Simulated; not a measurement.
```xyz
84
Lattice="6.1935 -0.0010 0.0989 3.0964 5.3635 0.1181 -0.7119 2.3595 27.7734" Properties=species:S:1:pos:R:3 pbc="T T T"
C      3.3009     0.0842     1.7983
C      6.4677     0.1024     1.8130
C      4.9764     2.7151     1.8343
C      8.0668     2.8303     1.9271
C      3.3621     3.6394     4.3609
C      6.4344     3.6347     4.4296
C      1.7781     0.9695     4.3151
C      4.8738     0.9389     4.3519
C      6.3860     1.8126     6.9265
C      3.2984     1.8173     6.8717
C      7.9443     4.4943     6.9792
C      4.8477     4.5013     6.9429
C      6.3544     5.3633     9.5041
C      3.2504     5.3537     9.4546
C      4.8063     2.6757     9.4521
C      1.7059     2.6771     9.3741
C      3.2086     3.5195    11.9556
C      6.3279     3.5486    11.9982
C      1.6475     0.8643    11.8725
C      4.7685     0.8523    11.9826
C      6.2469     1.7766    14.5884
C      3.1378     1.6409    14.5049
C      7.8741     4.3992    14.6835
C      4.7140     4.4018    14.3770
Si     7.9705     4.6254     1.3695
Si     4.8870     4.4933     1.3008
Si     6.5946     1.9079     1.3027
Si     3.3945     1.8828     1.0793
Si     4.9159     2.7270     3.7626
Si     8.0068     2.7700     3.8312
Si     6.4127     5.4294     3.8297
Si     9.5389     5.4372     3.8859
Si     1.7535     0.9341     6.2350
Si     4.8510     0.9239     6.2748
Si     3.3166     3.6143     6.2881
Si     6.4015     3.6100     6.3415
Si     7.9096     4.4730     8.8982
Si     4.8141     4.4733     8.8643
Si     6.3575     1.7855     8.8451
Si     3.2691     1.7928     8.7935
Si     4.7793     2.6424    11.3795
Si     1.6756     2.6537    11.2812
Si     6.3271     5.3475    11.4291
Si     3.2094     5.3254    11.3767
Si     1.5893     0.8939    13.7753
Si     4.7332     0.8255    13.9441
Si     3.1406     3.4327    13.8759
Si     6.3596     3.5294    13.9108
Hf     5.7515     6.1011    16.7823
Hf     5.8881     2.4972    16.8130
Hf     2.5230     4.3948    16.9094
Hf     3.7556     2.6444    19.7876
Hf     0.5050     4.5364    19.7620
Hf     3.7307     6.1750    19.8427
Hf     4.6555     4.3500    22.9884
Hf     1.5264     5.9214    22.8342
Hf     1.6719     2.5393    22.9074
Hf     5.7637     6.0784    26.0823
Hf    -0.4300     2.5592    26.0263
Hf     2.5190     4.3701    26.0251
O      4.6889     4.3821    15.8752
O      7.7531     6.2480    16.9926
O      1.7646     2.5310    16.8867
O      4.0811     3.1262    17.9096
O      6.5262     4.3161    17.7639
O      3.7464     5.9516    17.8285
O      5.8304     6.2860    19.1621
O     -0.2589     2.6178    19.5437
O      2.4506     4.3316    19.3362
O      4.5107     4.4867    20.9025
O      1.5808     6.1911    20.8060
O      1.9715     2.1982    20.9804
O      3.8904     2.4809    22.7842
O      0.5254     4.2129    22.0481
O      3.5496     6.2417    22.7456
O      5.7488     5.9105    24.0365
O     -0.1675     3.0746    24.1630
O      2.5253     4.2828    23.7596
O      4.4389     4.3805    25.7607
O      1.7106     6.1272    25.3563
O      1.8738     2.5471    25.5317
O      4.0546     1.8282    27.3363
O      0.1180     4.2939    27.2325
O      3.9660     6.6451    27.3773
```

The first 48 atoms are the substrate (SiC-3C), the rest the film (HfO2-c).

Level used: PBE (plane waves to 420 eV, PAW). Spin–orbit coupling is left out. The k-point mesh is 4×4×1, the Fermi–Dirac width 0.05 eV.

Q: Describe the bonding at the interfaces.

A: A periodic stack without vacuum, cubic HfO2 (1 1 1) on 3C silicon carbide (1 1 1) (film strained to the substrate, faces as cut): substrate slab C24Si24, film Hf12O24, surface cells [[0, -2], [2, -2]] and [[2, -1], [1, 1]], film strained by -0.8 and -0.8 %, faces Si/C and O/O as cut (like faces can put a slab off its formula).
```
Item                                                                                                              Result
--------------------------------------------------------------------------------  --------------------------------------
interface area                                                                                                   33.2 Å²
period                                                                                                           27.75 Å
gaps between the outermost planes at the two interfaces                                                  1.24 and 1.51 Å
Hf–Si contacts across the interfaces within 1.22 times the sum of covalent radii                          9, mean 3.28 Å
C–Hf contacts across the interfaces within 1.22 times the sum of covalent radii                           3, mean 2.41 Å
O–Si contacts across the interfaces within 1.22 times the sum of covalent radii                           3, mean 1.74 Å
C–O contacts across the interfaces within 1.22 times the sum of covalent radii                            1, mean 1.50 Å
two interfaces                                                                                                    unlike
spin-polarised check at this geometry                                                            falls back to no moment
slope of the mean potential energy in the substrate                                                      +15.1 MV/cm × e
```
